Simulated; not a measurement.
The parent structure is TlBiS2 (space group R-3m, No. 166; a = 4.157 Å, c = 22.334 Å (hexagonal axes)).

Computed with DFT with PBE, PAW potentials and a 420 eV plane-wave cutoff, spin-orbit coupling left out.

Before the change:

| Quantity | Value |
|---|---|
| Valence-band top at Γ | 0.00, -1.44, -1.44 eV |

One thing is altered: the cell is scaled by 1.0240 in all directions; the atoms relax in the strained cell.

**Question.** Estimate the effect on the energy relative to the base.

**Answer.** The energy increases by 17 meV/atom.

**Question.** How does this affect the largest internal atomic displacement?

**Answer.** The largest internal atomic displacement amounts to 0.053 Å.

**Question.** How does this affect the mean gap deformation potential ΔEg/Δln V?

**Answer.** The mean gap deformation potential ΔEg/Δln V comes out as +2.6 eV.

**Question.** How does this affect the valence-band top at Γ?

**Answer.** The valence-band top at Γ (three highest levels, from the VBM) goes from 0.00, -1.44, -1.44 eV to 0.00, -1.11, -1.11 eV.

With Bi and Tl present, leaving out spin-orbit coupling can change the band edges. Whether these cells are dynamically stable was not tested.
